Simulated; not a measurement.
## PbI2 (R-3m, No. 166, 6 atoms in the cell; start mp-540789)

Level of theory: r²SCAN (plane waves, PAW).

Run with plane-wave cutoff 560 eV, 8×8×8 k mesh, Fermi–Dirac smearing 0.01 eV, scalar-relativistic PAW data made under PBE.

Cell (relaxed at this level):

```
CELL_PARAMETERS angstrom
      2.31280     1.33530    14.66570
     -2.31280     1.33530    14.66570
      0.00000    -2.67060    14.66570
ATOMIC_POSITIONS crystal
  Pb 0.00000 0.00000 0.00000
  Pb 0.50000 0.50000 0.50000
  I  0.87568 0.87568 0.87568
  I  0.12432 0.12432 0.12432
  I  0.70901 0.70901 0.70901
  I  0.29099 0.29099 0.29099
```

```
Quantity   Result
--------  -------
band gap  2.78 eV
```

Note: the cell has widely spaced layers and the level no dispersion term, so their spacing and the moduli can rest on weak binding.

Spin–orbit coupling is not included; with these elements it can move the gap by several tenths of an eV or more.

Computed values are for the static lattice.

It cost about 90 core-seconds (a rough figure) of CPU time.

A start named mp-… is a Materials Project structure, which need not be a measured phase.
